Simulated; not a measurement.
Consider a hypothetical 16-atom cell of (Y,La)N (YN and LaN themselves take the rock-salt structure), built as wurtzite and first relaxed with a learned potential, which left nearly flat layers with five neighbours per atom, site fractions Y 0.750, La 0.250, short-range order -0.11 among the nearest mixed sites of the first mixed sublattice (0 is random, a negative value favours unlike neighbours), space group Pc at the end. Its start:

```yaml
crystal:
  lattice:
    - [8.20181, 0.00000, 0.00000]
    - [0.00000, 7.07222, -0.00126]
    - [0.00000, -0.00119, 5.06514]
  atoms:
    - { symbol: Y, position: [0.00433, 0.33949, 0.93915] }
    - { symbol: Y, position: [0.49602, 0.32682, 0.93772] }
    - { symbol: Y, position: [0.24567, 0.83949, 0.93915] }
    - { symbol: Y, position: [0.75398, 0.82682, 0.93772] }
    - { symbol: Y, position: [0.24568, 0.16887, 0.43966] }
    - { symbol: La, position: [0.75479, 0.16589, 0.43737] }
    - { symbol: La, position: [0.49521, 0.66589, 0.43737] }
    - { symbol: Y, position: [0.00432, 0.66887, 0.43966] }
    - { symbol: N, position: [0.01227, 0.34535, 0.43762] }
    - { symbol: N, position: [0.48894, 0.32148, 0.43746] }
    - { symbol: N, position: [0.23773, 0.84535, 0.43762] }
    - { symbol: N, position: [0.76106, 0.82148, 0.43746] }
    - { symbol: N, position: [0.24656, 0.16847, 0.93657] }
    - { symbol: N, position: [0.75033, 0.16363, 0.93845] }
    - { symbol: N, position: [0.49967, 0.66363, 0.93845] }
    - { symbol: N, position: [0.00344, 0.66847, 0.93657] }
```

Methods: PBE (plane waves to 420 eV, PAW); HSE06 (plane waves to 420 eV, PAW). Geometries and values that name no level are of the first. Spin–orbit coupling is left out; PBE gaps are too small against experiment. Its k-point mesh 3×4×4, Fermi–Dirac width 0.01 eV. HSE06 ran on meshes of its own (2×3×3); its edges and gaps are taken over the mesh and over extra points off it, mostly where PBE has its edges.

Task: Predict the alloy's volume, bond lengths and gap.

Result: volume per atom: 18.47 Å³
N–Y bonds (within 1.22 times the sum of covalent radii): 2.435 Å on average, from 2.272 to 2.887 (30)
La–N bonds (within 1.22 times the sum of covalent radii): 2.497 Å on average, from 2.420 to 2.680 (10)
check of the structure type: not passed: over a tenth of the atoms count other neighbours than the ideal type within 1.2 times their shortest bond (scaled by covalent radii), so no mixing enthalpy is given
PBE gap over the mesh and listed points off it: 1.62 eV
HSE06 gap (2×3×3 mesh): 2.57 eV
